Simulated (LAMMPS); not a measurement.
Pressure dependence of liquid SiC at 3770 K, from the melt.

Level of theory: classical MD, pair style vashishta, file SiC.vashishta, run in LAMMPS.

```csv
P (GPa),state,volume,self-diffusion coefficient of C (not corrected for cell size)
0,liquid,16.46 ± 0.01 Å³/atom,(2.22 ± 0.09) × 10^-4 cm²/s
2,liquid,14.51 ± 0.02 Å³/atom,(1.85 ± 0.06) × 10^-4 cm²/s
5,liquid,13.222 ± 0.003 Å³/atom,(1.60 ± 0.10) × 10^-4 cm²/s
```

Caution: at ambient pressure real SiC sublimes or decomposes before or as it melts, so this liquid is the model's.

Caution: a run this short can hold a crystal over, or a liquid under, the potential's own melting point, which these runs don't give.

Estimate the isothermal bulk modulus at zero pressure from a parabola P(ln V) through the three points. It gives −dP/d ln V = 6.5 GPa at zero pressure. This is only a rough figure: it is a slope at the end of the range, where the liquid stiffens fast with pressure, and it hangs on the form of the fit. The volume fluctuations of the zero-pressure run give 17 ± 7 GPa.

States go by the mean squared displacement: a species diffuses where it passes 1.5 Å², still rises and gives D over 1e-6 cm²/s; a crystal has left its structure where atoms lie 0.35 Å off their sites on average or a cubic box changes its shape by 3 %, or the axial ratios of another lie 8 % off the starting cell's, which the potential's own relaxation can also do.

Errors of D are the spread over four groups of atoms in one short run; a floor of about 5 %, a picked value, is safer.

The ± values are statistical; the model's systematic error is not in them.
